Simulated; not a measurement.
The reference is GaN in the wurtzite structure (space group P6_3mc, No. 186; a = 3.183 Å, c = 5.185 Å).

Now apply this change: a negative pressure, −1 GPa.

Levels (PAW): PBEsol (420 eV, without spin-orbit coupling); PBEsol+SOC (420 eV, with spin-orbit coupling).

The geometry is relaxed with PBEsol.

| Item | Result |
|---|---|
| PBEsol valence-band top at Γ | 0.00, 0.00, -0.04 eV |
| PBEsol lowest conduction level above the VBM at special points | Γ 1.84 eV; A 4.17 eV; L 4.28 eV; M 4.93 eV |
| PBEsol gap character | direct at Γ |
| PBEsol pressure | -1.00 GPa |

Task: Predict the valence-band top at Γ, lowest conduction level above the VBM at special points, gap character and pressure from PBEsol+SOC.

Result: The valence-band top at Γ (three highest Kramers pairs, from the VBM) becomes 0.00, -0.01, -0.05 eV (PBEsol: 0.00, 0.00, -0.04 eV); the lowest conduction level above the VBM at special points remains Γ 1.84 eV; A 4.17 eV; L 4.28 eV; M 4.93 eV; the gap character remains direct at Γ; the pressure hardly moves (-1.00 GPa against -1.02 GPa).

Single points use the geometry relaxed with PBEsol. Differences between runs with and without spin-orbit coupling are approximate. Load acts through the strain it causes; cell and atoms are relaxed under it. No phonon test of stability was made.
